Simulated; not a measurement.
Start of a relaxation of GaAs0.125P0.875 (zinc blende type, (001) cell of 16 atoms) strained to GaP (held in plane at the lattice of GaP; the alloy is one fixed pattern in a 16-atom cell, repeated, and so ordered):

```xyz
16
Lattice="7.7878 0.0000 0.0000 0.0000 7.7878 0.0000 0.0000 0.0000 5.5559" Properties=species:S:1:pos:R:3 pbc="T T T"
Ga     0.0000     0.0000     0.0000
Ga     0.0000     3.8939     0.0000
Ga     3.8939     0.0000     0.0000
Ga     3.8939     3.8939     0.0000
P      1.9469     0.0000     1.3890
P      1.9469     3.8939     1.3890
As     5.8408     0.0000     1.3890
P      5.8408     3.8939     1.3890
Ga     1.9469     1.9469     2.7779
Ga     1.9469     5.8408     2.7779
Ga     5.8408     1.9469     2.7779
Ga     5.8408     5.8408     2.7779
P      0.0000     1.9469     4.1669
P      0.0000     5.8408     4.1669
P      3.8939     1.9469     4.1669
P      3.8939     5.8408     4.1669
```

The numbers are results of PBE (plane waves to 420 eV, PAW), not measurements. No spin–orbit coupling. Its k-point mesh 4×4×6, Fermi–Dirac width 0.01 eV.

Held fixed: cell quantities a, b, angles; free forces relaxed under 0.015 eV/Å.

Problem. What does it relax into, and how much energy is released?

Solution. The energy falls by 0.080 eV, and the end has space group P-4m2, which the start had and the run cannot lower.

```xyz
16
Lattice="7.7878 0.0000 0.0000 0.0000 7.7878 0.0000 0.0000 0.0000 5.5575" Properties=species:S:1:pos:R:3 pbc="T T T"
Ga     0.0444     0.0000    -0.0370
Ga     0.0096     3.8939     0.0118
Ga     3.8495     0.0000    -0.0370
Ga     3.8843     3.8939     0.0118
P      1.9469     0.0000     1.3888
P      1.9469     3.8939     1.3894
As     5.8408     0.0000     1.3894
P      5.8408     3.8939     1.3900
Ga     1.9469     1.9566     2.7669
Ga     1.9469     5.8312     2.7669
Ga     5.8408     1.9913     2.8158
Ga     5.8408     5.7965     2.8158
P      0.0155     1.9624     4.1681
P      0.0155     5.8253     4.1681
P      3.8784     1.9624     4.1681
P      3.8784     5.8253     4.1681
```
